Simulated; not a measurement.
A 16-atom cell of (Ga,In)As started in the zinc blende structure, site fractions Ga 0.125, In 0.875, short-range order -0.14 among the nearest mixed sites of the first mixed sublattice (0 is random, a negative value favours unlike neighbours), space group Cm at the end. The mixed sublattice has 8 sites.

The mixing enthalpy is taken against the end members in the zinc blende type, relaxed in the same cell and mesh.

Values marked by level come from PBE (plane waves to 420 eV, PAW); PBE with spin-orbit coupling (plane waves to 420 eV, PAW). Geometries and values that name no level are of the first. Values not marked SOC have no spin–orbit coupling; PBE gaps are too small against experiment. Its k-point mesh 4×4×4, Fermi–Dirac width 0.01 eV.

```
cell      energy at zero smearing (eV)
--------  ----------------------------
GaAs                        -69118.845
InAs                        -83635.726
GaIn7As8                    -81820.956
```

Problem. Work out the mixing enthalpy per mixed site and the interaction parameter Ω of a regular solution.

Solution. With x = 7/8 of the second end member, ΔH = [-81820.956 − 1/8 × (-69118.845) − 7/8 × (-83635.726)] / 8 = 20.0 meV against the separate end members. Ω = ΔH / x(1 − x) = 183 meV, which puts the top of the miscibility gap of this model at Ω / 2k = 1060 K.
